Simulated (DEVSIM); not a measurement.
System: Schottky contact on n-type InP, at 300 K.

Layer 1 from the left is InP, thickness (μm) 11.0, Nd (cm⁻³) 8.5e16, τn (s) 3.4e-8, τp (s) 3.4e-8.

Left contact: Schottky, work function 4.92 eV, emission velocity 1.1e7 cm/s. Right contact: ohmic. Voltage is applied to the left contact. Recombination: SRH at mid-gap, Auger. Mobility is constant in doping.

This is a model device: material constants are rounded textbook-type values typed into the input, and sizes, dopings and lifetimes were drawn at random. Values at 300 K.

InP: gap (eV) 1.344, affinity (eV) 4.38, permittivity 12.5, Nc (cm⁻³) 5.7e17, Nv (cm⁻³) 1.1e19, μn (cm²/Vs) 5200, μp (cm²/Vs) 170, Cn (cm⁶/s) 9e-31, Cp (cm⁶/s) 9e-31.

Simulated with DEVSIM: 1D drift-diffusion, Boltzmann statistics, complete ionisation; no tunnelling, impact ionisation, image-force lowering or self-heating. Metal contacts follow the ideal Schottky-Mott rule: no Fermi-level pinning, no interface dipoles.

**Question.** What does the simulation give for the potential step across the device at zero bias, the dark forward voltage at 100 A/cm², the largest field in the device at zero bias, the dark forward voltage at 1 A/cm²?

**Answer.** potential step across the device at zero bias 0.491 V; dark forward voltage at 100 A/cm² 0.305 V; largest field in the device at zero bias 110000 V/cm; dark forward voltage at 1 A/cm² 0.183 V.
